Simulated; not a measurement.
AlAs under load (space group R3m), PBEsol with spin-orbit coupling, rigid bands. Condition of this run: uniaxial stress along [111] of -2 GPa (compression positive) (the target of the relaxation). Band gap 1.20 eV, N_c = 1.71e19 cm⁻³ and N_v = 9.75e18 cm⁻³ at 300 K, conductivity masses of 0.329 mₑ (electrons) and 0.490 mₑ (holes). Take k_BT = 0.02585 eV.

### Question
Find the intrinsic carrier density and the intrinsic Fermi level.

### Answer
n_i = √(N_c N_v) exp(−E_g/2k_BT) = 1.29e19 × exp(−23.21) = 1.1e9 cm⁻³. The level lies (k_BT/2) ln(N_v/N_c) = -7 meV from mid-gap (positive towards the conduction band). Each 0.1 eV added to the gap lowers n_i by a factor of 6.9.

### Question
A film of it is 5 nm thick. Estimate the confinement energies in an infinite well.

### Answer
ħ²π²/(2m t²) = 0.376 eV·nm²/(m/mₑ × t²) gives 45.7 meV for electrons and 30.7 meV for holes, so the gap would widen to about 1.28 eV. Finite barriers and nonparabolic bands lower this, and with several valleys or bands the heaviest mass along the normal sets the lowest level, not this average.

### Question
What built-in voltage has an abrupt junction with N_A = 1e16 and N_D = 1e18 cm⁻³, all dopants ionised?

### Answer
V_bi = E_g/e − (k_BT/e) ln(N_c N_v/(N_A N_D)) = 1.20 − 0.02585 × 9.72 = 0.95 V, for the computed gap.

Rigid bands with the computed gap; masses take one relaxation time for all states.
